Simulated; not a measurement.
The reference is WC (space group P-6m2, No. 187; relaxed with 0.1 eV smearing).

```
WC
1.0
    2.92246     0.00000     0.00000
   -1.46123     2.53092     0.00000
    0.00000     0.00000     2.84619
W C
1 1
Cartesian
  0.00000   0.00000   0.00000
  0.00000   1.68728   1.42310
```

Cartesian axes are those of the cell as printed.

Calculations: unnamed code, PBE, PAW, cutoff 420 eV, scalar-relativistic without spin-orbit coupling.

Modification: the cell is compressed by 1.00 % along x with no lateral relaxation; the atoms relax in the strained cell.

Question: Predict the stress tensor and what it implies for the stiffness.

Answer: Stress of the strained cell less that of the base (GPa, compression positive):
```
    7.3     0.0     0.0
    0.0     2.3     0.0
    0.0     0.0     1.7
```

Then −Δσ_ii/ε with ε = -0.0100 gives relaxed-ion elastic constants: C11 ≈ 725 GPa, C12 ≈ 231 GPa and C13 ≈ 174 GPa.

Stability against distortions was not tested. The final runs are not spin-polarised.
